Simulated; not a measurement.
Tetragonal I4/mmm La3Ni2O7, pressure series

The reference is La$_{3}$Ni$_{2}$O$_{7}$ (space group I4/mmm, No. 139; a = 3.792 Å, c = 20.015 Å; non-magnetic; the untilted bilayer Ruddlesden–Popper structure, known from high pressure and held here at all pressures; at ambient pressure the real compound is orthorhombic, with tilted octahedra).

Cell and atoms are relaxed at each pressure.

The values are results of PBEsol, PAW, 420 eV (no SOC), not measurements.

| pressure (GPa) | volume per atom (Å³/atom) |
|---|---|
| 0 | 11.989 |
| 0.3 | 11.969 |
| 0.7 | 11.944 |
| 1.5 | 11.893 |
| 3 | 11.802 |
| 5 | ? |
| 7.5 | 11.548 |

Task: Fit the third-order Birch–Murnaghan form P(V) = (3B₀/2)[(V₀/V)^(7/3) − (V₀/V)^(5/3)]·[1 + (3/4)(B₀′ − 4)((V₀/V)^(2/3) − 1)] (squares taken in P) to the rows shown and predict the withheld row.

Result: Least squares on the printed values gives V₀ = 11.989 Å³/atom, B₀ = 184 GPa, B₀′ = 4.4; this predicts 11.685 Å³/atom, and the run gives 11.686 Å³/atom, in agreement.

Load acts through the strain it causes; cell and atoms are relaxed under it. Stability against distortions was not tested. Competing high-pressure phases were not computed. Starting moments died away, wholly or in part, for the base; another magnetic solution may exist. No Hubbard U is applied and the magnetic state is the run's own (La3Ni2O7 not spin-polarised; La3Ni2O7 non-magnetic); not every magnetic order was tried, and another could change the volumes. The reference is a metal in this run. The final runs are not spin-polarised. An odd electron count without spin: La3Ni2O7.
